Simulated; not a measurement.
Base system: GaCuSe₂ in the chalcopyrite structure (space group I-42d, No. 122; a = 5.672 Å, c = 11.263 Å). Axes: x, y, z lie along a, b, c of the conventional cell.

Method: PBE (PAW; 420 eV plane waves; no spin-orbit coupling), earlier PAW set.

Base values:

```
Property                         Value
-----------------------------  -------
Shortest interatomic distance  2.430 Å
Band gap                          zero
```

The change: uniaxial stress, 8 GPa compression along x, with the cell and atoms free to relax against it.

Task: Predict the new energy relative to the base.

Result: The energy grows by 0.325 eV/atom.

Task: How does this affect the shortest interatomic distance?

Result: The shortest interatomic distance stays essentially unchanged (2.430 Å against 2.432 Å).

Task: What does the calculation give for the band gap after the change?

Result: The band gap remains zero.

A case with no gap was solved on a k-mesh chosen for an insulator, which is coarse for it. Load acts through the strain it causes; cell and atoms are relaxed under it. Beyond what the load breaks, stability against distortions was not tested. All final runs are without spin polarisation. Under uniaxial stress, 8 GPa compression along x the cell changed shape so far that it is another structure. The zero or small gap of GaCuSe2 can change with the level of theory.
